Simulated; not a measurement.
Starting structure for a constructed model of the (111) surface of fcc Ag, a layer of Ru in place of the third plane (bottom of the slab: a bare face, its two planes held).

```
CELL_PARAMETERS angstrom
      2.93338     0.00000     0.00000
     -1.46669     2.54038     0.00000
      0.00000     0.00000    28.00000
ATOMIC_POSITIONS crystal
  Ag 0.33333 0.66667 0.28594
  Ag 0.66667 0.33333 0.37148
  Ag 0.00000 0.00000 0.45702
  Ru 0.33333 0.66667 0.54277
  Ag 0.66667 0.33333 0.62852
  Ag 0.00000 0.00000 0.71406
```

These are PBE (plane waves to 420 eV, PAW) values and carry that method's errors.

Model: 6-atom slab, 12.0 Å thick at the start with caps and adatoms (thin: gaps and levels are the slab's own), 15x15x1 mesh, Fermi-Dirac 0.1 eV, dipole correction, 2 atoms held, the rest relaxed; symmetry of the start imposed; no spin, no spin-orbit, no U. Held atoms (counted from 1): 1, 2.

### Question
Which atoms move most when this structure relaxes, how far, and what energy is gained?

### Answer
the energy falls by 0.072 eV. In PBE it is, or lies within 0.01 eV a 1x1 cell of, the lowest of the 2 structures of its composition computed so far; subsurface sites and larger cells were not tried. Moves over a fifth of the largest (Å, atoms counted from 1):

| atom | Δx | Δy | Δz |
|---|---|---|---|
| Ag6 | 0.00 | 0.00 | -0.31 |
| Ag5 | 0.00 | 0.00 | -0.28 |
| Ru4 | 0.00 | 0.00 | -0.15 |

Path of the relaxation:

```json
[
 {"step": "1", "E − E_final (eV)": "0.072", "largest force component (eV/Å)": "0.421"},
 {"step": "2", "E − E_final (eV)": "0.030", "largest force component (eV/Å)": "0.353"},
 {"step": "3", "E − E_final (eV)": "0.001", "largest force component (eV/Å)": "0.064"},
 {"step": "4", "E − E_final (eV)": "0.000", "largest force component (eV/Å)": "0.014"}
]
```
